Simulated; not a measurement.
Start from CsPbCl₃ in the cubic perovskite structure (space group Pm-3m, No. 221; a = 5.736 Å).

(Cell as relaxed with PBE.)

Levels (PAW): PBE (420 eV, no spin-orbit coupling); r2SCAN (500 eV, without spin-orbit coupling).

Each level relaxes its own structure.

```
base                      PBE    r2SCAN
-------------------  --------  --------
volume per atom      37.74 Å³  36.52 Å³
lattice parameter a  573.6 pm  567.4 pm
band gap              2.21 eV   2.46 eV
```

The change: cell and atoms relaxed at a pressure of 50 GPa.

```json
[
 {"quantity": "band gap", "PBE": "zero", "r2SCAN": "___"},
 {"quantity": "shortest interatomic distance", "PBE": "235.1 pm", "r2SCAN": "___"}
]
```

**Question.** What does r2SCAN give?

**Answer.** 
- band gap, r2SCAN: zero
- shortest interatomic distance, r2SCAN: 235.1 pm

The two agree on the band gap and shortest interatomic distance. Neither level is exact; r2SCAN is the comparison here, not a measurement.

The mesh was chosen for an insulator and is coarse for the gapless case. With Pb present, leaving out spin-orbit coupling can change the band edges. Load acts through the strain it causes; cell and atoms are relaxed under it. No phonon test of stability was made. Competing high-pressure phases were not computed. The final runs are not spin-polarised. Many cubic perovskites are stable only at high temperature; tilts and polar distortions were not tested. This is not the structure that CsPbCl3 has at room temperature and ambient pressure. The zero or small gap of CsPbCl3 under pressure 50 GPa can change with the level of theory.
